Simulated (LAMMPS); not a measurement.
Atomistic model of a symmetric tilt boundary about [001] in Ni (fcc), boundary plane (740) of one grain on (7-40) of the other.

All values are model results, not measurements: classical force field (static), pair style eam/alloy, file CuNi.eam.alloy; code LAMMPS.

boundary energy (lowest found): 1.17 J/m²
excess volume: 0.35 Å
Σ: 65
rotation about the axis: 59.49 °
disorientation (full cubic symmetry): 30.51 °
largest excess energy of an atom: 0.31 eV
lattice constant at 0 K: 3.520 Å
cost: roughly 15 core-minutes

Potential: file CuNi.eam.alloy of the LAMMPS distribution; its header cites Onat and Durukanoglu, J Phys Cond Matt, 26, 035404 (2014).
